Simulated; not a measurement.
**By hand: formation energy of TiH2 (I4/mmm) from the elements**

Consider the formation energy of TiH2 (I4/mmm) from the elements. Reaction: Ti (hcp) + H2 (gas) → TiH2 (I4/mmm). A negative value means that the right-hand side lies lower. The value is per atom of the solid.

TiH2 (I4/mmm), 3 atoms in the cell; spin state with PBE: run without spin. Conventional cell: a = b = 3.1988 Å, c = 4.2166 Å, α = β = γ = 90.00°.

Method: PAW, neutral cells at 0 K with nuclei at rest, on structures from PBE. The program runs with its default PAW set. Other levels take these structures. The lattices are those relaxed with PBE, so at other levels the solids can be strained, which adds to the spread. A dispersion term (D3(BJ), or D4 for r2SCAN) was computed beside these levels and is taken off wherever the name lacks it.

Total energies of the cells in eV, at zero smearing width. They compare only within one column; the weights balance every element.

| cell | atoms | weight | PBE | RPBE |
|---|---|---|---|---|
| TiH2 (I4/mmm) | 3 | +2 | -2532.89407 | -2537.29065 |
| Ti (hcp) | 2 | −1 | -4999.33129 | -5008.06749 |
| H2 (gas) | 2 | −2 | -31.74439 | -32.07150 |

PBE: 2 × (-2532.89407) − (-4999.33129) − 2 × (-31.74439) = -2.968 eV; dividing by 6 atoms gives -0.49 eV/atom.

RPBE: 2 × (-2537.29065) − (-5008.06749) − 2 × (-32.07150) = -2.371 eV; dividing by 6 atoms gives -0.40 eV/atom.

What follows from the PBE value: A formula unit of TiH2 has 3 atoms, so it forms with -0.4947 × 3 = -1.484 eV, or -143.2 kJ/mol at 96.485 kJ/mol per eV.
